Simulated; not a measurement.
Worked example: self-consistent single point of Al (Fm-3m, 1 atom in the cell) in the unnamed code.

Computed with PBEsol, PAW files made with PBE (plane waves; the unnamed code).

```
CELL_PARAMETERS angstrom
      0.00000     2.04976     2.04976
      2.04976     0.00000     2.04976
      2.04976     2.04976     0.00000
ATOMIC_POSITIONS crystal
  Al 0.00000 0.00000 0.00000
```

Reference input (self-consistent single point, DFT, PBEsol, plane waves, PAW files made with PBE): basis.ecutwfc = 420 eV; kpoints.mp_grid.grid = 11 11 11; hamiltonian.xc = pbesol; hamiltonian.pseudopotentials = {kind: paw} (the program's default PAW files); scf.occupations.method = fermi_dirac; scf.occupations.width = 0.136 eV. This run's input differs from it in these lines:

Unnamed-code input:
```diff
@@ -15,3 +15,3 @@
 scf:
-  occupations: { method: fermi_dirac, width: 0.136 eV }
+  occupations: { method: fermi_dirac, width: 0.3 eV }
 output:
```

Log, with long lists cut:

```
SCF iter   1: F=—  HF=-524.598621 eV  |F-HF|=—  |Δ(HF+E_count)|=         —  Δρ=6.61e-4  dr2=3.51e-5  ethr=1.77e-3  ⟨swp⟩=4.6  Hψ=2731  notcnv=0
all-band conjugate gradients solve this SCF's bands
preconditioner: auto → none
SCF iter   2: F=—  HF=-524.598641 eV  |F-HF|=—  |Δ(HF+E_count)|=   1.97e-5  Δρ=3.40e-4  dr2=9.56e-6  ethr=1.17e-6  ⟨swp⟩=1.9  Hψ=846  notcnv=0
SCF iter   3: F=-524.598645 eV  HF=-524.598645 eV  |F-HF|=3.47e-8  |Δ(HF+E_count)|=   4.07e-6  Δρ=2.04e-5  dr2=8.44e-8  ethr=3.19e-7  ⟨swp⟩=1.3  Hψ=354  notcnv=0
SCF iter   4: F=-524.598645 eV  HF=-524.598645 eV  |F-HF|=6.17e-9  |Δ(HF+E_count)|=   2.44e-8  Δρ=9.25e-6  dr2=1.66e-8  ethr=2.81e-9  ⟨swp⟩=1.2  Hψ=343  notcnv=0
SCF iter   5: F=-524.598645 eV  HF=-524.598645 eV  |F-HF|=6.59e-12  |Δ(HF+E_count)|=   5.53e-9  Δρ=3.74e-7  dr2=1.63e-11  ethr=5.53e-10  ⟨swp⟩=1.0  Hψ=334  notcnv=0
SCF iter   6: F=-524.598645 eV  HF=-524.598645 eV  |F-HF|=5.68e-13  |Δ(HF+E_count)|=  1.42e-11  Δρ=7.68e-8  dr2=1.14e-12  ethr=1.00e-12  ⟨swp⟩=1.2  Hψ=1013  notcnv=0
SCF 1 converged in 6 iterations: F = -524.598645 eV  dr2 = 1.14e-12
Free energy (F): -524.598645 eV
Internal energy: -524.481464 eV  (E = F + TS)
E sigma→0 (E₀):  -524.540055 eV
Entropy (-TS):   -0.117181 eV (-117.181 meV/atom)
Fermi energy:    7.457739 eV
--- Forces (eV/Å), atoms counted from 1 ---
  atom   1  Al     0.00000000     0.00000000     0.00000000
--- Stress (GPa, compression-positive) ---
       -4.072979      -0.000000       0.000000
        0.000000      -4.072979       0.000000
       -0.000000       0.000000      -4.072979
  P = ⅓ Tr σ = -4.0730 GPa (-40.730 kbar)
  The stress holds the Pulay correction. Without it, at fixed plane waves, as pw.x and ABINIT print it: P = -4.1271 GPa
```

The run converged in 6 iterations. Against the reference run the free energy goes down by 45.2 meV/atom and the pressure goes from -4.38 to -4.07 GPa.

The starting cell comes from a database of computed structures (which also holds hypothetical and non-ambient phases and stackings), without a prior relaxation at this level. Its lattice was rescaled by a random factor within 2.5 % of one. With a pressure of about -4 GPa the cell is away from its equilibrium volume at this level. The unnamed code's pressure includes its estimate of the finite-basis (Pulay) stress.
